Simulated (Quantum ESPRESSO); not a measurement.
# Convergence series on RbAlF₄ (P4/mmm, 6 atoms in the cell)

```
RbAlF4
1.0
    3.65860     0.00000     0.00000
    0.00000     3.65860     0.00000
    0.00000     0.00000     6.30610
Rb Al F
1 1 4
Direct
  0.50000   0.50000   0.50000
  0.00000   0.00000   0.00000
  0.50000   0.00000   0.00000
  0.00000   0.50000   0.00000
  0.00000   0.00000   0.27700
  0.00000   0.00000   0.72300
```

Method: PBEsol, GBRV 1.5 ultrasoft (PBESOL) pseudopotentials (plane waves; Quantum ESPRESSO 7.5).

The starting cell comes from a database of published, mostly measured structures (it also holds non-ambient and calculated ones), without a prior relaxation at this level.

Held fixed: ecutwfc = 40 Ry; ecutrho = 200 Ry; occupations = smearing; smearing = marzari-vanderbilt; degauss = 0.0073499 Ry; potentials = {Rb: rb_pbesol_v1.uspp.F.UPF, Al: al_pbesol_v1.uspp.F.UPF, F: f_pbesol_v1.4.uspp.F.UPF}; conv_thr = 1e-10 Ry.

ΔF is the free energy per atom less that of the last row (automatic 18 18 10 0 0 0).

```tsv
K_POINTS	ΔF (meV/atom)	pressure (GPa)	largest force (eV/Å)	gap on the mesh (eV)	k-points	plane waves
automatic 1 1 1 0 0 0	536.6	12.14	0.199	–	1	2415
automatic 2 2 1 0 0 0	9.7	1.48	0.612	6.985	3	2436
automatic 2 2 2 0 0 0	5.4	1.51	0.640	6.990	6	2436
automatic 3 3 2 0 0 0	0.22	1.36	0.638	7.099	6	2442
automatic 4 4 2 0 0 0	0.05	1.36	0.637	6.986	12	2460
automatic 4 4 3 0 0 0	-0.02	1.36	0.638	6.986	12	2460
automatic 5 5 3 0 0 0	0.02	1.36	0.638	7.030	12	2439
automatic 6 6 4 0 0 0	0.01	1.36	0.638	6.986	30	2450
automatic 7 7 4 0 0 0	0.01	1.36	0.638	7.009	30	2454
automatic 9 9 5 0 0 0	0.00	1.36	0.638	7.000	45	2453
automatic 10 10 6 0 0 0	0.00	1.36	0.638	6.986	84	2452
automatic 12 12 7 0 0 0	0.00	1.36	0.638	6.986	112	2460
automatic 14 14 8 0 0 0	0.00	1.36	0.638	6.986	180	2460
automatic 18 18 10 0 0 0	0.00	1.36	0.638	6.986	330	2454
```

Gap on the mesh within 0.01 eV of the last row: from K_POINTS = automatic 10 10 6 0 0 0 on; the one before it is off by 0.014 eV.

Largest force within 0.005 eV/Å of the last row: from K_POINTS = automatic 2 2 2 0 0 0 on; the one before it is off by 0.026 eV/Å. The value it settles on is 0.638 eV/Å at this level of theory and with the other settings as held.

Gaps are taken between levels on the mesh.
